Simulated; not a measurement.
**The (101) (indexed on the two-atom tetragonal cell) surface of TiAl in its 1x1 cell (cut with top plane Al + Ti, bottom plane Al + Ti), outermost plane spacing 2.32 Å in the ideal cut**

Level of theory: PBE (plane waves to 420 eV, PAW).

Set-up: 24 atoms, Al12Ti12, 25.5 Å thick at the start; mesh 13x8x1; 0.1 eV smearing; dipole correction on; all atoms relaxed; held to the start's symmetry, so lower structures may exist; no spin, no spin-orbit, no U.

The surface energy (mean of both faces) is 107 meV/Å² and the surface energy before relaxation is 1.74 J/m². The work function of the top face comes out as 4.30 eV and the energy released by relaxation comes out as 0.058 eV. The cost is about 16 core-minutes (a rough figure).
